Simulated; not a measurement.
**By hand: formation energy of AlOF (P1) from the elements**

This concerns the formation energy of AlOF (P1) from the elements. Reaction: Al (fcc) + 1/2 F2 (gas) + 1/2 O2 (gas) → AlOF (P1). Negative: the products are lower in energy. The value is per atom of the solid.

AlOF (P1), 9 atoms in the cell; this is a structure built by hand that this text hasn't matched to a measured one. Conventional cell: a = 5.2042 Å, b = 5.4734 Å, c = 5.7554 Å, α = 88.16°, β = 88.98°, γ = 61.81°.

Method: PAW, neutral cells at 0 K with nuclei at rest, on structures from PBE. The program runs with its PAW set soft_1. Other levels take these structures. The lattices are those relaxed with PBE, so at other levels the solids can be strained, which adds to the spread. A dispersion term (D3(BJ), or D4 for r2SCAN) was computed beside these levels and is taken off wherever the name lacks it. Space groups of crystals are read within 0.01 Å.

Total energies of the cells in eV, at zero smearing width. They compare only within one column; the weights balance every element.

```
cell       atoms  weight          PBE   PBE+D3(BJ)
---------  -----  ------  -----------  -----------
AlOF (P1)      9      +1  -5751.05931  -5751.91206
Al (fcc)       1      −3   -537.50448   -537.84094
F2 (gas)       2    −3/2  -1611.20111  -1611.20569
O2 (gas)       2    −3/2  -1129.95062  -1129.95795
```

PBE: (-5751.05931) − 3 × (-537.50448) − 3/2 × (-1611.20111) − 3/2 × (-1129.95062) = -26.818 eV; dividing by 9 atoms gives -2.98 eV/atom.

PBE+D3(BJ): (-5751.91206) − 3 × (-537.84094) − 3/2 × (-1611.20569) − 3/2 × (-1129.95795) = -26.644 eV; dividing by 9 atoms gives -2.96 eV/atom.

What follows from the PBE value: A formula unit of AlOF has 3 atoms, so it forms with -2.9798 × 3 = -8.939 eV, or -862.5 kJ/mol at 96.485 kJ/mol per eV.
